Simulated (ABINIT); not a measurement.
```
Cd2SeS
1.0
    4.22433     0.00000     0.00000
   -2.11217     3.65838     0.00000
    0.00000     0.00000     6.88832
Cd Se S
2 1 1
Direct
  0.00000   0.00000   0.49734
  0.33333   0.66667   0.00964
  0.33333   0.66667   0.62575
  0.00000   0.00000   0.12238
```

Method of the run: PBEsol, PAW (JTH v2.0 PBE PAW, files made for PBE) (plane waves; ABINIT).

The set-up and first iterations of an ABINIT log for Cd2SeS (P3m1, 4 atoms in the cell):

```
 Symmetries : space group P3 m 1 (#156); Bravais hP (primitive hexag.)

 -outvars: echo values of preprocessed input variables --------
            acell      1.8897261329E+00  1.8897261329E+00  1.8897261329E+00 Bohr
             ecut      3.20000000E+01 Hartree
           enunit           1
              ixc     -116133
         kptrlatt        3    0    0      0    3    0      0    0    2
          kptrlen      2.39484923E+01
            natom           4
            nband          24
            ngfft          45      45      72
          ngfftdg          60      60      96
             nkpt           6
            nstep          50
             nsym           6
           ntypat           3
           occopt           3
        pawecutdg      6.40000000E+01 Hartree
         pawxcdev           0
            rprim      4.2243321004E+00 -2.3300000000E-08  0.0000000000E+00
   [... lines left out ...]
           useylm           1
             xred     -1.2206902156E-12 -1.8223126711E-11  4.9734300000E-01
                       3.3333333333E-01  6.6666666665E-01  9.6399999942E-03
                       3.3333333333E-01  6.6666666665E-01  6.2575000000E-01
                      -1.2206902156E-12 -1.8223126711E-11  1.2238000000E-01
            znucl       48.00000   34.00000   16.00000

== DATASET  1 ==================================================================

 Real(R)+Recip(G) space primitive vectors, cartesian coordinates (Bohr,Bohr^-1):
 R(1)=  7.9828308 -0.0000000  0.0000000  G(1)=  0.1252688  0.0723240  0.0000000
 R(2)= -3.9914153  6.9133343  0.0000000  G(2)=  0.0000000  0.1446480  0.0000000
 R(3)=  0.0000000  0.0000000 13.0170308  G(3)=  0.0000000  0.0000000  0.0768224
 Unit cell volume ucvol=  7.1838360E+02 bohr^3
 Angles (23,13,12)=  9.00000000E+01  9.00000000E+01  1.20000000E+02 degrees

 Coarse grid specifications (used for wave-functions):

 getcut: wavevector=  0.0000  0.0000  0.0000  ngfft=  45  45  72
         ecut(hartree)=     32.000   => boxcut(ratio)=   2.16449

 Fine grid specifications (used for densities):

 getcut: wavevector=  0.0000  0.0000  0.0000  ngfft=  60  60  96
         ecut(hartree)=     64.000   => boxcut(ratio)=   2.04788

   3.09950410E+03                                ecore*ucvol(ha*bohr**3)

_setup2: Arith. and geom. avg. npw (full set) are    6212.056    6212.045
--- !BeginCycle
solver: {iscf: 17, nstep: 50, nline: 4, wfoptalg: 10, }
tolerances: {tolvrs: 1.00E-11, }
...

     iter   Etot(hartree)      deltaE(h)  residm     nres2
 ETOT  1  -114.92208274059    -1.149E+02 1.631E-01 1.078E+01
 ETOT  2  -115.08513637300    -1.631E-01 8.503E-03 2.570E+00
 ETOT  3  -115.08061769029     4.519E-03 3.903E-03 3.252E-01
 ETOT  4  -115.08111797694    -5.003E-04 1.113E-03 4.403E-02
 ETOT  5  -115.08151818240    -4.002E-04 2.300E-04 6.450E-03
```

Will this run converge, and how will it end?

The run ended unconverged after 50 iterations. It gives no final result for the task that was set. The log goes on:

```
   [... 41 lines left out ...]
 ETOT 47  -115.08178799090    -7.617E-12 1.859E-07 3.077E-10
 ETOT 48  -115.08178799090    -5.713E-12 1.505E-07 2.750E-10
 ETOT 49  -115.08178799090     8.527E-13 1.254E-07 3.008E-10
 ETOT 50  -115.08178799090     1.208E-12 1.494E-07 3.952E-10

 Cartesian components of stress tensor (hartree/bohr^3)
  sigma(1 1)= -2.17573167E-05  sigma(3 2)=  0.00000000E+00
  sigma(2 2)= -2.17573170E-05  sigma(3 1)=  0.00000000E+00
  sigma(3 3)=  3.93461771E-05  sigma(2 1)= -3.53448154E-14
 scprqt:  WARNING -
  nstep=   50 was not enough SCF cycles to converge;
  density residual=  3.952E-10 exceeds tolvrs=  1.000E-11

 ----iterations are completed or convergence reached----

 reduced coordinates (array xred) for    4 atoms
      -0.000000000001     -0.000000000018      0.497343000002
       0.333333333332      0.666666666648      0.009639999994
       0.333333333332      0.666666666648      0.625750000000
      -0.000000000001     -0.000000000018      0.122380000003
 cartesian forces (eV/Angstrom) at end:
    1     -0.00000000000000    -0.00000000000000    -0.40358550348150
    2      0.00000000000000     0.00000000000000     0.06332928340859
    3      0.00000000000000     0.00000000000000     0.17489208971169
    4      0.00000000000000     0.00000000000000     0.16536413036122
 frms,max,avg= 1.3687719E-01 4.0358550E-01   0.000E+00  0.000E+00 -1.105E-03 e/A
 length scales=  1.889726132886  1.889726132886  1.889726132886 bohr
   [... lines left out ...]
 Fermi (or HOMO) energy (eV) =   2.77228   Average Vxc (eV)=  -9.01590
   [... lines left out ...]
local_psp           : -8.99918076558729E+01
internal            : -1.15081784673163E+02
'-kT*entropy'       : -5.11885857665838E-06
total_energy        : -1.15081789792022E+02
total_energy_eV     : -3.13153475732654E+03
...

-Cartesian components of stress tensor (GPa)         [Pressure=  4.0880E-02 GPa]
- sigma(1 1)= -6.40122249E-01  sigma(3 2)=  0.00000000E+00
- sigma(2 2)= -6.40122257E-01  sigma(3 1)=  0.00000000E+00
- sigma(3 3)=  1.15760430E+00  sigma(2 1)= -1.03988019E-09

 Calculation completed.
```

The starting cell comes from a database of computed structures (which also holds hypothetical and non-ambient phases and stackings), without a prior relaxation at this level. Its lattice was rescaled by up to half a per cent. One atom was moved a little off its site on purpose. For this run, on top of that: lattice scaled by 0.98. The potentials were made for another functional than the one used.

The run was DFT, PBEsol, plane waves, PAW (JTH v2.0 PBE PAW, files made for PBE). Main settings of its input:

| setting | value |
|---|---|
| pseudos | [Cd.GGA_PBE-JTH.xml, Se.GGA_PBE-JTH.xml, S.GGA_PBE-JTH.xml] |
| ecut | 32 Ha |
| pawecutdg | 64 Ha |
| pawxcdev | 0 |
| ixc | -116133 |
| occopt | 3 |
| tsmear | 0.05 eV |
| ngkpt | 3 3 2 |
| nshiftk | 1 |
| shiftk | 0 0 0 |
| potentials | JTH v2.0 PBE PAW |
| nband | 24 |
